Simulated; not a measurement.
The reference is TiN in the rock salt structure (space group Fm-3m, No. 225; a = 4.247 Å; relaxed with 0.1 eV smearing). Axes: x, y, z lie along the cube axes.

Structures relaxed with the program, PBE, PAW, cutoff 420 eV, scalar-relativistic without spin-orbit coupling, earlier PAW set.

Base:

Simulated powder pattern, Co Kα, λ = 1.79026 Å (kinematic, ideal powder, no thermal factors, no anomalous dispersion; the 10 strongest lines at most, above 2 %, up to 2θ = 90°):

```csv
2θ (°),I/Imax (%),hkl
42.82,68,(111)
49.86,100,(200)
73.18,56,(220)
88.69,27,(311)
```

Now apply this change: tensile biaxial strain of 2.38 % in the plane normal to [001], as in epitaxy on a mismatched substrate; the out-of-plane cell vector and the atoms relax.

### Question
Where do the lines fall after the change?

### Answer

Simulated powder pattern, Co Kα, λ = 1.79026 Å (kinematic, ideal powder, no thermal factors, no anomalous dispersion; the 10 strongest lines at most, above 2 %, up to 2θ = 90°):

| 2θ (°) | I/Imax (%) | hkl |
|---|---|---|
| 42.28 | 97 | (111) |
| 48.62 | 100 | (200) |
| 50.40 | 44 | (002) |
| 71.21 | 28 | (220) |
| 72.64 | 53 | (202) |
| 86.45 | 26 | (311) |
| 89.16 | 12 | (113) |

The indices refer to the base's conventional cell; one index is shown for lines that coincide. The space group is now I4/mmm (No. 139).

Stability against distortions was not tested. The final runs are not spin-polarised.
